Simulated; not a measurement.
```yaml
crystal:
  lattice:
    - [4.02460, 0.00000, 0.00000]
    - [0.00000, 4.02460, 0.00000]
    - [0.00000, 0.00000, 32.38220]
  atoms:
    - { symbol: Sr, position: [0.00000, 0.00000, 0.00086] }
    - { symbol: O, position: [0.50000, 0.50000, 0.99968] }
    - { symbol: Ti, position: [0.50000, 0.50000, 0.05918] }
    - { symbol: O, position: [0.50000, 0.00000, 0.05938] }
    - { symbol: O, position: [0.00000, 0.50000, 0.05938] }
    - { symbol: Sr, position: [0.00000, 0.00000, 0.11997] }
    - { symbol: O, position: [0.50000, 0.50000, 0.11955] }
    - { symbol: Ti, position: [0.50000, 0.50000, 0.17946] }
    - { symbol: O, position: [0.50000, 0.00000, 0.17951] }
    - { symbol: O, position: [0.00000, 0.50000, 0.17951] }
    - { symbol: Sr, position: [0.00000, 0.00000, 0.23950] }
    - { symbol: O, position: [0.50000, 0.50000, 0.23950] }
    - { symbol: Ti, position: [0.50000, 0.50000, 0.29954] }
    - { symbol: O, position: [0.50000, 0.00000, 0.29949] }
    - { symbol: O, position: [0.00000, 0.50000, 0.29949] }
    - { symbol: Sr, position: [0.00000, 0.00000, 0.35903] }
    - { symbol: O, position: [0.50000, 0.50000, 0.35944] }
    - { symbol: Ti, position: [0.50000, 0.50000, 0.41982] }
    - { symbol: O, position: [0.50000, 0.00000, 0.41961] }
    - { symbol: O, position: [0.00000, 0.50000, 0.41961] }
    - { symbol: Sr, position: [0.00000, 0.00000, 0.47814] }
    - { symbol: O, position: [0.50000, 0.50000, 0.47932] }
    - { symbol: Hf, position: [0.50000, 0.50000, 0.54481] }
    - { symbol: O, position: [0.50000, 0.00000, 0.54464] }
    - { symbol: O, position: [0.00000, 0.50000, 0.54464] }
    - { symbol: Sr, position: [0.00000, 0.00000, 0.60918] }
    - { symbol: O, position: [0.50000, 0.50000, 0.60948] }
    - { symbol: Hf, position: [0.50000, 0.50000, 0.67453] }
    - { symbol: O, position: [0.50000, 0.00000, 0.67449] }
    - { symbol: O, position: [0.00000, 0.50000, 0.67449] }
    - { symbol: Sr, position: [0.00000, 0.00000, 0.73950] }
    - { symbol: O, position: [0.50000, 0.50000, 0.73950] }
    - { symbol: Hf, position: [0.50000, 0.50000, 0.80446] }
    - { symbol: O, position: [0.50000, 0.00000, 0.80451] }
    - { symbol: O, position: [0.00000, 0.50000, 0.80451] }
    - { symbol: Sr, position: [0.00000, 0.00000, 0.86982] }
    - { symbol: O, position: [0.50000, 0.50000, 0.86952] }
    - { symbol: Hf, position: [0.50000, 0.50000, 0.93419] }
    - { symbol: O, position: [0.50000, 0.00000, 0.93436] }
    - { symbol: O, position: [0.00000, 0.50000, 0.93436] }
```

Methods: PBE (plane waves to 420 eV, PAW); HSE06 (plane waves to 420 eV, PAW); HSE06 with spin-orbit coupling (plane waves to 420 eV, PAW). Geometries and values that name no level are of the first. Values not marked SOC have no spin–orbit coupling; the runs are not spin-polarised; PBE gaps are too small against experiment. Its k-point mesh 6×6×1, Fermi–Dirac width 0.01 eV. HSE06 ran on meshes of its own (4×4×1, 5×5×5); its edges and gaps are taken over the mesh and over extra points off it, mostly where PBE has its edges.

This cell holds two materials in layers. Name them, and give its gap and band alignment.

A (001) superlattice of 4 unit cells of SrTiO3 and 4 of SrHfO3 (both in the cubic perovskite type), in-plane lattice that of KTaO3; the cell holds Sr8O24Ti4Hf4 (SrHfO3 held in this type, which need not be the stable form; untilted and non-polar, as the cell's symmetry holds it, where a distortion can lie lower). Offsets are the edge of SrHfO3 less that of SrTiO3.
```
Quantity                                                                                   Value
-------------------------------------------------------------------------  ---------------------
strain of bulk SrTiO3 held on this lattice, in plane and along the normal  +2.24 %, then -1.30 %
strain of bulk SrHfO3 held on this lattice, in plane and along the normal  -3.03 %, then +1.45 %
PBE gap of the superlattice over the mesh and listed points off it                       1.80 eV
HSE06 gap of the superlattice over the mesh and listed points off it                     3.24 eV
HSE06+SOC gap of the superlattice over the mesh and listed points off it                 3.23 eV
valence offset, SrHfO3 less SrTiO3 (PBE)                                                -0.17 eV
valence offset, SrHfO3 less SrTiO3 (HSE06 edges on the PBE line-up)                     -0.21 eV
conduction offset, SrHfO3 less SrTiO3 (HSE06 edges on the PBE line-up)                  +1.91 eV
alignment (HSE06 edges on the PBE line-up)                                   type I (straddling)
valence offset with the HSE06 line-up                                                   -0.15 eV
conduction offset with the HSE06 line-up                                                +1.97 eV
```
